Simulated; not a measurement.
## Te (space group P3_121, No. 152; made of chains)

```cif
data_Te3
_chemical_formula_sum 'Te3'
_space_group_name_H-M_alt 'P 1'
_space_group_IT_number 1
_cell_length_a 4.31660
_cell_length_b 4.31660
_cell_length_c 5.95487
_cell_angle_alpha 90.000
_cell_angle_beta 90.000
_cell_angle_gamma 120.000
loop_
_space_group_symop_operation_xyz
  'x, y, z'
loop_
_atom_site_label
_atom_site_type_symbol
_atom_site_fract_x
_atom_site_fract_y
_atom_site_fract_z
_atom_site_occupancy
Te1 Te 0.28416 0.00000 0.33333 1
Te2 Te 0.00000 0.28416 0.66667 1
Te3 Te 0.71584 0.71584 0.00000 1
```

Level of theory: PBEsol (PAW, scalar-relativistic without spin-orbit coupling). Γ-centred 13×13×8 mesh, Fermi–Dirac width 0.05 eV.

The volume per atom is 32.03 Å³ and the density is 6.62 g/cm³. The band gap is only about 0.009 eV (PBEsol nearly closes the gap of this semiconductor) and the total energy is -6901.513 eV/atom (σ→0; compares only within this code and set-up).

With Te present, leaving out spin-orbit coupling can change the band edges. Stability against distortions was not tested. No dispersion term is included in the PBEsol runs. The zero or small gap of Te can change with the level of theory.
